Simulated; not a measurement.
Base system: Pb in the fcc (Cu type) structure (space group Fm-3m, No. 225; relaxed with 0.1 eV smearing).

```
CELL_PARAMETERS angstrom
      0.00000     2.52000     2.52000
      2.52000     0.00000     2.52000
      2.52000     2.52000     0.00000
ATOMIC_POSITIONS crystal
  Pb 0.00000 0.00000 0.00000
```

Cartesian axes are those of the cell as printed.

Method: DFT with PBE, PAW potentials and a 420 eV plane-wave cutoff, no SOC.

For the base:

The shortest interatomic distance is 6.735 bohr and the pressure comes out as 0.0 GPa.

Now apply this change: a pure shear with ε_xy = ε_yx = 0.0114, atoms relaxed at fixed cell.

**Question.** What happens to the shortest interatomic distance, energy relative to the base and pressure?

**Answer.** The shortest interatomic distance falls by 0.077 bohr, from 6.735 bohr to 6.658 bohr; the energy increases by 0.8 meV/atom; the pressure (mean of the normal stresses, compression positive) stays 0.0 GPa.

The cells carry an imposed strain or load. No phonon test of stability was made.
